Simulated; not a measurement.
Cost and result by functional for the surface energy, mean of two unlike faces, of the (111) surface of rock-salt ZrC in its 1x1 cell (cut with top plane Zr, bottom plane C), outermost plane spacing 1.36 Å in the ideal cut, in the program (plane waves, PAW). Single points on the PBE structure, on one kind of machine; costs are rough ratios of the slab run's core time (references not counted) to the cheapest single point. r2SCAN's cost holds its higher cutoff (500 against 420 eV). Differences are taken against r2SCAN for comparison alone: no measured value is at hand, so the table doesn't rank accuracy.

Slab: 8 atoms, C4Zr4, 9.5 Å thick at the start (thin: gaps and levels are the slab's own); k 13x13x1, smearing 0.1 eV, dipole-corrected; all atoms relaxed; start symmetry kept, larger cells not searched; no spin, no spin-orbit, no U. These notes are the PBE run's.

```tsv
functional	relative cost	surface energy, mean of two unlike faces, (J/m²)	less r2SCAN (J/m²)
PBEsol	1	5.14	-0.19
RPBE	1	4.72	-0.61
LDA	1	5.27	-0.05
r2SCAN	2	5.33	0.00
PBE (the relaxed run's value)	–	4.90	-0.43
```

The values span 0.61 J/m², while the single points' costs differ by a factor of roughly 2. Differences are of unrounded values.

The program is a first-principles code.
